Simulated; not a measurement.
## Mn on a Au site (middle of the slab) in a 3x3 cell of the 1x1 (111) surface of fcc Au (the real clean face reconstructs)

All values below come from PBE (plane waves to 420 eV, PAW).

Model: 36-atom slab, 7.2 Å thick at the start (thin: gaps and levels are the slab's own), 4x4x1 mesh, Fermi-Dirac 0.1 eV, dipole correction, 9 atoms held, the rest relaxed; held to the start's symmetry, so lower structures may exist; spin-polarised, no spin-orbit, no U.

The formation energy against fcc Au, fcc-type Mn, layered antiferromagnet is -0.37 eV, the work function of the top face comes out as 5.13 eV and the change of the work function is 0.007 eV. The change of the step from the bottom to the top vacuum level, against the clean slab is 0.040 eV. The energy released by relaxation comes out as 0.069 eV and the magnetic moment of the cell is 4.53 μB. The largest move of a host atom is 0.07 Å.
